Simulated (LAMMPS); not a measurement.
Consider a free film of Si (diamond structure), 20 Å thick, normal along the third conventional axis, 1080 atoms, heated at 3e+12 K/s in molecular dynamics.

Model: classical MD, pair style sw, file Si.sw (LAMMPS).

```csv
T (K),"share of atoms, solid-like share","share of atoms, share moved over 2 Å"
506.1,0.768,0.000
556.7,0.763,0.000
607.3,0.762,0.000
657.9,0.753,0.000
708.5,0.751,0.000
759.1,0.740,0.000
809.8,0.732,0.000
860.4,0.728,0.000
911.0,0.730,0.000
961.6,0.725,0.001
1012,0.723,0.002
1063,0.723,0.002
1113,0.723,0.000
1164,0.719,0.000
1215,0.713,0.006
1316,0.705,0.001
1366,0.710,0.006
1417,0.707,0.003
1468,0.709,0.005
1518,0.704,0.004
1569,0.694,0.007
1620,0.670,0.028
1670,0.681,0.011
1721,0.661,0.019
1771,0.613,0.047
1822,0.569,0.099
1873,0.303,0.416
1923,0.004,0.975
1974,0.003,0.972
2024,0.004,0.977
```

Read from the full data:
- melting temperature on heating: about 1900 K (steps of 51 K; superheated by the fast heating, so above the model's equilibrium melting point)
- first temperature step at which 5 % of the atoms have moved over 2 Å: 1822 K
